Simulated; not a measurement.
**(Al,In)As: AlInAs$_{2}$**

A 32-atom cell of (Al,In)As started in the zinc blende structure, site fractions Al 0.500, In 0.500, short-range order 0.00 among the nearest mixed sites (0 is random, a negative value favours unlike neighbours), space group C2 at the end.

The mixing enthalpy is taken against the end members in the zinc blende type, relaxed in the same cell and mesh.

Method: PBE (plane waves to 420 eV, PAW). No spin–orbit coupling; PBE gaps are too small against experiment. Its k-point mesh 3×3×3, Fermi–Dirac width 0.01 eV.

* **volume per atom**: 26.29 Å³
* **As–In bonds (within 1.22 times the sum of covalent radii)**: 2.657 Å on average, from 2.632 to 2.684 (32)
* **Al–As bonds (within 1.22 times the sum of covalent radii)**: 2.499 Å on average, from 2.462 to 2.539 (32)
* **mixing enthalpy per site of the mixed sublattice**: 25 meV
* **departure of the mean lattice parameter from Vegard's line**: -0.2 %
* **PBE gap over the mesh and listed points off it**: 0.52 eV

```yaml
crystal:
  lattice:
    - [-5.94644, 5.94521, 5.94600]
    - [5.94644, -5.94521, 5.94600]
    - [5.94900, 5.94777, -5.94600]
  atoms:
    - { symbol: In, position: [0.99972, 0.24081, 0.74979] }
    - { symbol: In, position: [0.99583, 0.50016, 0.49557] }
    - { symbol: In, position: [0.99102, 0.74993, 0.25021] }
    - { symbol: Al, position: [0.25401, 0.00310, 0.75730] }
    - { symbol: Al, position: [0.99683, 0.99901, 0.99566] }
    - { symbol: In, position: [0.25026, 0.25026, 0.50000] }
    - { symbol: In, position: [0.25461, 0.49562, 0.25042] }
    - { symbol: Al, position: [0.50853, 0.75823, 0.75858] }
    - { symbol: In, position: [0.25903, 0.75903, 0.00000] }
    - { symbol: In, position: [0.50459, 0.00026, 0.50443] }
    - { symbol: Al, position: [0.49965, 0.24995, 0.24142] }
    - { symbol: In, position: [0.74520, 0.50419, 0.74958] }
    - { symbol: Al, position: [0.50335, 0.50117, 0.00434] }
    - { symbol: Al, position: [0.74917, 0.74917, 0.50000] }
    - { symbol: Al, position: [0.74580, 0.99671, 0.24270] }
    - { symbol: Al, position: [0.74273, 0.24273, 0.00000] }
    - { symbol: As, position: [0.26235, 0.50106, 0.99840] }
    - { symbol: As, position: [0.26397, 0.76225, 0.74558] }
    - { symbol: As, position: [0.24981, 0.99867, 0.51439] }
    - { symbol: As, position: [0.50001, 0.25156, 0.99832] }
    - { symbol: As, position: [0.24975, 0.23174, 0.23469] }
    - { symbol: As, position: [0.49705, 0.51506, 0.76531] }
    - { symbol: As, position: [0.51382, 0.74879, 0.51561] }
    - { symbol: As, position: [0.75324, 0.00169, 0.00168] }
    - { symbol: As, position: [0.51667, 0.01840, 0.25442] }
    - { symbol: As, position: [0.75294, 0.25446, 0.76744] }
    - { symbol: As, position: [0.73319, 0.49821, 0.48439] }
    - { symbol: As, position: [0.00266, 0.76396, 0.00160] }
    - { symbol: As, position: [0.73288, 0.75169, 0.25167] }
    - { symbol: As, position: [0.00002, 0.98120, 0.74833] }
    - { symbol: As, position: [0.98428, 0.23542, 0.48561] }
    - { symbol: As, position: [0.98702, 0.48551, 0.23256] }
```
